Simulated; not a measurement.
## NaCl, response to strain

Consider NaCl in the rock salt structure (space group Fm-3m, No. 225).

```xyz
2
Lattice="0.0000 2.8478 2.8478 2.8478 0.0000 2.8478 2.8478 2.8478 0.0000" Properties=species:S:1:pos:R:3 pbc="T T T"
Na     0.0000     0.0000     0.0000
Cl     2.8478     2.8478     2.8478
```

Cartesian axes are those of the cell as printed.

Strains are applied to the cell and any free atomic positions relax; under biaxial strain the out-of-plane vector relaxes too.

All numbers come from PBE, no SOC.

Candidates:
(a) biaxial strain +2.50 %, plane normal [111], relaxed out of plane
(b) biaxial strain +0.83 %, plane normal [111], relaxed out of plane
(c) biaxial strain +1.25 %, plane normal [111], relaxed out of plane
(d) biaxial strain −1.25 %, plane normal [111], relaxed out of plane
(e) biaxial strain +1.67 %, plane normal [111], relaxed out of plane

For the base:

```
Item       Result
--------  -------
Band gap  5.00 eV
```

### Question
Order them by band gap, lowest first.

### Answer
(a) biaxial strain +2.50 %, plane normal [111], relaxed out of plane (4.78 eV), (e) biaxial strain +1.67 %, plane normal [111], relaxed out of plane (4.85 eV), (c) biaxial strain +1.25 %, plane normal [111], relaxed out of plane (4.89 eV), (b) biaxial strain +0.83 %, plane normal [111], relaxed out of plane (4.92 eV), (d) biaxial strain −1.25 %, plane normal [111], relaxed out of plane (5.02 eV)

Stability against distortions was not tested.
